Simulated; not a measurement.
Defect migration in monolayer 1H MoTe2: Te vacancy, neutral cell. The step: one Te atom jumps into the vacancy from a nearby Te site; the atom moves 3.29 Å along (-0.93, 0.00, 0.00) of the unit cell; the moving atom starts with neighbours Mo at 2.72, Mo at 2.74, Mo at 2.77; Te at 3.42, Te at 3.44 Å and ends with Mo at 2.72, Mo at 2.74, Mo at 2.77; Te at 3.42, Te at 3.44 Å. A PBE band (plane-wave PAW, the Γ point alone, 48 host sites, 53 SCF runs with any check of the saddle's order, static, no finite-size correction) gives a forward barrier of 1.66 eV. The saddle point's order was not checked, and it lies on a symmetry element of the cell, where a band can be held. The charge state is imposed; whether it is stable for some Fermi level was not computed. Forms of the defect that were not tried may lie lower.

Single points at the band's start and saddle point can refine it. Rough cost of one point, in units of the band's mean SCF on the same machine:

```csv
Level,Cost of one point
"PBE, a 2×2×1 k-point mesh through Γ",about 5
"r2SCAN at 500 eV, the Γ point alone",about 3
```

**Question.** Which of these move the barrier by more than 0.1 eV, and how far does each move it?

**Answer.** PBE, a 2×2×1 k-point mesh through Γ: -0.04 eV; r2SCAN at 500 eV, the Γ point alone: +0.15 eV. Each functional is compared with PBE at the same k-points.

The program is a quantum-chemistry and plane-wave code.
